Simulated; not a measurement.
# PBE against r2SCAN: PtGe, tensor shear ε_xy = −0.53 %

Base system: PtGe (space group Pnma, No. 62; a = 5.8187 Å, b = 3.7571 Å, c = 6.1752 Å). Axes: x, y, z lie along a, b, c of the conventional cell.

(Cell as relaxed with PBE.)

Levels (PAW): PBE (420 eV, no SOC); r2SCAN (500 eV, no spin-orbit coupling).

Each level relaxes its own structure.

```tsv
base	PBE	r2SCAN
volume per atom	16.87 Å³	16.42 Å³
band gap	zero	zero
```

One thing is altered: tensor shear ε_xy = −0.53 % (engineering shear γ = -0.0106), atoms relaxed at fixed cell.

```tsv
quantity	PBE	r2SCAN
shortest interatomic distance	2.508 Å	?
energy relative to the base (free energy F)	+0.3 meV/atom	?
pressure (mean of the normal stresses, compression positive)	0.0 GPa	?
band gap	zero	?
```

### Question
Given the PBE results, estimate those of r2SCAN.

### Answer

- shortest interatomic distance, r2SCAN: 2.480 Å
- energy relative to the base (free energy F), r2SCAN: +0.3 meV/atom
- pressure (mean of the normal stresses, compression positive), r2SCAN: 0.0 GPa
- band gap, r2SCAN: zero

PBE's shortest interatomic distance lies 0.028 Å above r2SCAN's (1.1 %); the two agree on the energy relative to the base, pressure and band gap. Neither level is exact; r2SCAN is the comparison here, not a measurement.

Without a gap, meshes like the base's 8×12×8 leave anisotropic stresses uncertain by several tenths of a GPa, and small strain energies with them. The cells carry an imposed strain or load. Whether these cells are dynamically stable was not tested. All final runs are without spin polarisation.
